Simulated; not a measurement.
Here is the system:

```yaml
crystal:
  lattice:
    - [0.09533, 2.83713, 2.83713]
    - [2.93246, 0.00000, 2.93246]
    - [2.83713, 2.83713, 0.09533]
  atoms:
    - { symbol: As, position: [0.75509, 0.74491, 0.75509] }
    - { symbol: Al, position: [0.99491, 0.00509, 0.99491] }
```

No spin polarisation.

Calculations: PBEsol, PAW, 420 eV (no SOC), earlier PAW set. Settings: 10×10×10 k-points, 0.05 eV Fermi–Dirac smearing.

Task: Predict the band gap, smallest direct gap and gap character.

Result: The band gap is 0.83 eV and the smallest direct gap is 1.47 eV. The gap character is indirect, Γ → X.

The cells carry an imposed strain or load. No phonon test of stability was made. The cell was made from AlAs in the zinc blende structure (space group F-43m, No. 216) by this change: tensor shear ε_xz = +3.36 %.
